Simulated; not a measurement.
A structure of (Ce,Sn)O2 alloy cell CeSn3O8 (monoclinic (baddeleyite) start) off equilibrium:

```yaml
crystal:
  lattice:
    - [10.78912, 0.00000, -1.05737]
    - [0.00000, 5.01347, 0.00000]
    - [0.31047, 0.00000, 5.74072]
  atoms:
    - { symbol: Sn, position: [0.12689, 0.49704, 0.66751] }
    - { symbol: Ce, position: [0.63359, 0.48351, 0.70721] }
    - { symbol: Sn, position: [0.36718, 0.50892, 0.34512] }
    - { symbol: Sn, position: [0.88387, 0.49500, 0.31314] }
    - { symbol: Sn, position: [0.36718, 0.99108, 0.84512] }
    - { symbol: Sn, position: [0.88387, 0.00500, 0.81314] }
    - { symbol: Sn, position: [0.12689, 0.00296, 0.16751] }
    - { symbol: Ce, position: [0.63359, 0.01649, 0.20721] }
    - { symbol: O, position: [0.04370, 0.22329, 0.88319] }
    - { symbol: O, position: [0.52293, 0.22006, 0.91867] }
    - { symbol: O, position: [0.45524, 0.75774, 0.11574] }
    - { symbol: O, position: [0.96006, 0.79673, 0.10894] }
    - { symbol: O, position: [0.45524, 0.74226, 0.61574] }
    - { symbol: O, position: [0.96006, 0.70326, 0.60894] }
    - { symbol: O, position: [0.04370, 0.27671, 0.38319] }
    - { symbol: O, position: [0.52293, 0.27994, 0.41867] }
    - { symbol: O, position: [0.20656, 0.77162, 0.89911] }
    - { symbol: O, position: [0.71938, 0.82165, 0.88363] }
    - { symbol: O, position: [0.28564, 0.22236, 0.11544] }
    - { symbol: O, position: [0.79495, 0.28542, 0.04230] }
    - { symbol: O, position: [0.28564, 0.27764, 0.61544] }
    - { symbol: O, position: [0.79495, 0.21458, 0.54230] }
    - { symbol: O, position: [0.20656, 0.72838, 0.39911] }
    - { symbol: O, position: [0.71938, 0.67835, 0.38363] }
```

Computed with PBE (plane waves to 420 eV, PAW). Spin–orbit coupling is left out; the runs are not spin-polarised; cerium has no Hubbard term. Its k-point mesh 2×4×4, Fermi–Dirac width 0.01 eV.

Problem. What forces act on the atoms (eV/Å, in the order given), and what is the pressure?

Solution. 
```tsv
atom	Fx	Fy	Fz
Sn1	-0.003	0.014	0.111
Ce2	0.009	0.212	0.177
Sn3	0.055	0.043	-0.179
Sn4	-0.017	-0.025	-0.148
Sn5	0.055	-0.043	-0.179
Sn6	-0.017	0.025	-0.148
Sn7	-0.003	-0.014	0.111
Ce8	0.009	-0.212	0.177
O9	0.012	0.073	-0.037
O10	0.143	-0.019	-0.074
O11	0.054	-0.078	0.042
O12	0.045	-0.031	0.071
O13	0.054	0.078	0.042
O14	0.045	0.031	0.071
O15	0.012	-0.073	-0.037
O16	0.143	0.019	-0.074
O17	-0.046	-0.067	-0.051
O18	-0.111	-0.083	-0.063
O19	-0.021	0.035	0.100
O20	-0.121	0.018	0.050
O21	-0.021	-0.035	0.100
O22	-0.121	-0.018	0.050
O23	-0.046	0.067	-0.051
O24	-0.111	0.083	-0.063
```

Pressure: -0.17 GPa.
